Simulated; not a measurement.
# A computed series for ZnS: response to strain

The reference is ZnS in the zinc blende structure (space group F-43m, No. 216).

```xyz
2
Lattice="0.0000 2.6484 2.6484 2.6484 0.0000 2.6484 2.6484 2.6484 0.0000" Properties=species:S:1:pos:R:3 pbc="T T T"
Zn     0.0000     0.0000     0.0000
S      3.9726     3.9726     3.9726
```

Cartesian axes are those of the cell as printed.

Strains are applied to the cell and any free atomic positions relax; under biaxial strain the out-of-plane vector relaxes too.

The values are results of LDA (plane waves to 420 eV, PAW, without spin-orbit coupling), not measurements.

Candidates:
(a) biaxial strain +0.42 %, plane normal [111], relaxed out of plane
(b) biaxial strain +0.83 %, plane normal [111], relaxed out of plane
(c) biaxial strain −1.25 %, plane normal [111], relaxed out of plane
(d) biaxial strain −2.08 %, plane normal [111], relaxed out of plane

Notes on the quantities. energy relative to the base: free energy F.

Order them by energy relative to the base, highest first.

(d) biaxial strain −2.08 %, plane normal [111], relaxed out of plane (+8.9 meV/atom), (c) biaxial strain −1.25 %, plane normal [111], relaxed out of plane (+3.2 meV/atom), (b) biaxial strain +0.83 %, plane normal [111], relaxed out of plane (+1.4 meV/atom), (a) biaxial strain +0.42 %, plane normal [111], relaxed out of plane (+0.4 meV/atom)

Stability against distortions was not tested.

The program is a code for electronic structure.
